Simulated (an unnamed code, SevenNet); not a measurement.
**Ladder of methods for the formation enthalpy of CsCl-type CsCl**

Reference value: -2.295 eV/atom (measured, 298 K, copied from a table, unchecked, not corrected to a static lattice; as tabulated in NASA TM-4513).

Question: What do SevenNet-l3i5, LDA, PBE, r²SCAN, PBE0 give, and how far is each from the reference?

Answer: 
```json
[
 {"level (code)": "SevenNet-l3i5 (SevenNet)", "value (eV/atom)": "-1.947", "difference (eV/atom)": "+0.348"},
 {"level (code)": "LDA (unnamed code)", "value (eV/atom)": "-2.174", "difference (eV/atom)": "+0.121"},
 {"level (code)": "PBE (unnamed code)", "value (eV/atom)": "-1.963", "difference (eV/atom)": "+0.332"},
 {"level (code)": "r²SCAN (unnamed code)", "value (eV/atom)": "-2.248", "difference (eV/atom)": "+0.047"},
 {"level (code)": "PBE0 (unnamed code)", "value (eV/atom)": "-2.078", "difference (eV/atom)": "+0.217"}
]
```

Leaving aside SevenNet-l3i5, which can be fitted to such values or carry a doubt: Closest of these to the reference: r²SCAN (+0.047 eV/atom). PBE (+0.332 eV/atom) misses by most. Of these only r²SCAN lands within 0.05 eV/atom. All 4 levels lie above the reference.

The reference has no zero-point or thermal correction, while the calculations are for a static lattice, so the differences are not the levels' errors alone.  Density-functional levels without +SOC have no spin–orbit coupling, which shifts binding energies of heavy elements. SevenNet-l3i5: a reference is a gas molecule, outside the model's training data. PBE0: hybrids on metals are sensitive to the k mesh and can open a false gap. Values are at the level's own relaxed cell; PBE0 at the r²SCAN cell. The unnamed code's density-functional and Hartree–Fock values are scalar-relativistic unless marked +SOC, with PAW data made under PBE.

Machine-learned potentials (SevenNet-l3i5) are trained on DFT data, which may include these solids.

Differences are worked out from the printed values.

The unnamed code is a first-principles code.
